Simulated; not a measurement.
The parent structure is Pd in the fcc (Cu type) structure (space group Fm-3m, No. 225; a = 3.878 Å; relaxed with 0.1 eV smearing). Axes: x, y, z lie along the cube axes.

The values are results of an electronic-structure code, PBEsol, PAW, cutoff 420 eV, without spin-orbit coupling, earlier PAW set, not measurements.

Before the change:

```
Property                         Value
-----------------------------  -------
Shortest interatomic distance  2.742 Å
```

Now apply this change: biaxial strain −0.80 %, plane normal [110], relaxed out of plane (Cartesian); in-plane vectors clamped, the third vector and the atoms free.

Question: Estimate the effect on the energy relative to the base.

Answer: The energy increases by 1.7 meV/atom.

Question: Predict the new shortest interatomic distance.

Answer: The shortest interatomic distance drops by 0.022 Å (2.742 Å → 2.720 Å).

Whether these cells are dynamically stable was not tested. All final runs are without spin polarisation.
